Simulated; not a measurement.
Consider LiNbO$_{3}$ (space group R-3c, No. 167; a = 5.2230 Å, c = 13.7950 Å (hexagonal axes)). Axes: x lies along a and z along c of the hexagonal cell.

Computed with PBE/PAW, no spin-orbit coupling.

Base values:

The band gap is 2.50 eV. The smallest direct gap is 2.63 eV and the gap character is indirect, Γ–S₀ (43 % along) → F.

It is then changed as follows: uniaxial stress, 8 GPa compression along z; all other stress components relax to zero.

Problem. Estimate the effect on the band gap.

Solution. The band gap rises by 0.02 eV (2.50 eV → 2.52 eV).

Problem. What happens to the smallest direct gap?

Solution. The smallest direct gap drops by 0.06 eV (2.63 eV → 2.57 eV).

Problem. What does the calculation give for the gap character after the change?

Solution. The gap character goes from indirect, Γ–S₀ (43 % along) → F to indirect, Γ → F.

Load acts through the strain it causes; cell and atoms are relaxed under it. Beyond what the load breaks, stability against distortions was not tested.
